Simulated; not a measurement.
## Effect of Cr on a In site, symmetric start on InSb

The reference is a 16-atom supercell of InSb in the zinc blende structure (space group F-43m, No. 216; a = 6.520 Å) at its relaxed geometry.

One thing is altered: a neutral Cr on a In site, symmetric start, atoms relaxed at fixed cell.

All numbers come from DFT with PBEsol, PAW potentials and a 420 eV plane-wave cutoff, without spin-orbit coupling, earlier PAW set. Γ-centred 5×5×5 mesh, Fermi–Dirac width 0.05 eV.

| quantity | base | changed | shift |
|---|---|---|---|
| pressure | 0.0 GPa | -1.2 GPa | -1.2 GPa |
| energy gained by relaxation | – | 0.28 eV | – |
| largest displacement of a host atom from its site in the perfect cell | – | 0.16 Å | – |
| mean distance from the defect site to its nearest host atoms | 2.82 Å | 2.67 Å | -0.155 Å |

Final structure:

```
CELL_PARAMETERS angstrom
      0.00000     6.51978     6.51978
      6.51978     0.00000     6.51978
      6.51978     6.51978     0.00000
ATOMIC_POSITIONS crystal
  Sb 0.37476 0.37476 0.37476
  Sb 0.37476 0.37476 0.87573
  Sb 0.37476 0.87573 0.37476
  Sb 0.35435 0.88188 0.88188
  Sb 0.87573 0.37476 0.37476
  Sb 0.88188 0.35435 0.88188
  Sb 0.88188 0.88188 0.35435
  Sb 0.88188 0.88188 0.88188
  Cr 0.00000 0.00000 0.00000
  In 0.99792 0.99792 0.50208
  In 0.99792 0.50208 0.99792
  In 0.99792 0.50208 0.50208
  In 0.50208 0.99792 0.99792
  In 0.50208 0.99792 0.50208
  In 0.50208 0.50208 0.99792
  In 0.50000 0.50000 0.50000
```

Other magnetic orders, which the real material may have, were not ruled out. The cell is small, so the values are those of an ordered compound at a high defect concentration; dilute-limit values will differ. The defect started on the symmetric site and kept its symmetry, so it may sit on a saddle. Spin-polarised in the final run: Cr on a In site; the other runs are not. The defect cell is spin-polarised and ends with 3.2 μB, a fractional moment that hangs on the mesh and smearing.
